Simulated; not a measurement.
Base system: Pd in the fcc (Cu type) structure (space group Fm-3m, No. 225; relaxed with 0.1 eV smearing).

```
CELL_PARAMETERS angstrom
      0.00000     1.97266     1.97266
      1.97266     0.00000     1.97266
      1.97266     1.97266     0.00000
ATOMIC_POSITIONS crystal
  Pd 0.00000 0.00000 0.00000
```

Cartesian axes are those of the cell as printed.

Computed with plane-wave PAW DFT at the PBE level (unnamed code 420 eV), no SOC, earlier PAW set.

Before the change:

| Property | Result |
|---|---|
| Pressure | 0.0 GPa |
| Shortest interatomic distance | 2.790 Å |
| Band gap | zero |

The change: the symmetric strain tensor [-0.0015 0.0024 0.0001; 0.0024 -0.0108 -0.0057; 0.0001 -0.0057 -0.0098], atoms relaxed at fixed cell.

**Question.** How does this affect the pressure, energy relative to the base, shortest interatomic distance and band gap?

**Answer.** The pressure (mean of the normal stresses, compression positive) goes from zero to 4.0 GPa; the energy goes up by 4.8 meV/atom; the shortest interatomic distance shrinks by 0.045 Å, from 2.790 Å to 2.745 Å; the band gap is still zero.

No phonon test of stability was made. All final runs are without spin polarisation.
